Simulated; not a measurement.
FeGe (P6/mmm, No. 191; structure not from a measured cell) was calculated with PBEsol (PAW).

Run with plane-wave cutoff 500 eV, 12×12×10 k mesh (along the axes of the cell as run), Fermi–Dirac smearing 0.05 eV, ferromagnetic order (all Fe moments parallel), scalar-relativistic PAW data made under PBE.

Computed at the level's own relaxed cell.

**Question.** Give the computed volume per atom, magnetic moment (largest site, within a sphere), lattice parameter a and lattice parameter c.

**Answer.** 
- volume per atom: 13.77 Å³/atom
- magnetic moment (largest site, within a sphere): 1.33 μB
- lattice parameter a: 4.900 Å
- lattice parameter c: 3.974 Å

The run finds no gap.

Note: the ferromagnetic order was assumed, not searched for or taken from measurement. Real hexagonal FeGe is an antiferromagnet whose ferromagnetic Fe layers alternate along c, which this one-layer cell can't hold; the relaxation could not lower the start's symmetry, so the cell can be a saddle point above a distorted one.

Moments are spin moments.

Computed values are for the static lattice.

Cost on a shared machine: about 8 core-minutes (a rough figure).
